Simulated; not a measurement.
Base system: InAs in the zinc blende structure (space group F-43m, No. 216; a = 6.187 Å). Axes: x, y, z lie along the cube axes.

All numbers come from DFT with PBE, PAW potentials and a 420 eV plane-wave cutoff, scalar-relativistic without spin-orbit coupling, earlier PAW set.

For the base:

The shortest interatomic distance comes out as 5.062 bohr.

It is then changed as follows: a pure shear with ε_xz = ε_zx = -0.0019; the atoms relax in the strained cell.

Q: How does this affect the valley order, energy relative to the base and shortest interatomic distance?

A: The valley order (the lowest conduction-band minima on the path, energy above the VBM, named in the base's zone) comes out as Γ 0.01 eV; L along [1-11] 0.80 eV; L along [11-1] 0.83 eV; the energy hardly moves; the shortest interatomic distance is nearly the same (5.062 bohr against 5.060 bohr).

Stability against distortions was not tested. The final runs are not spin-polarised.
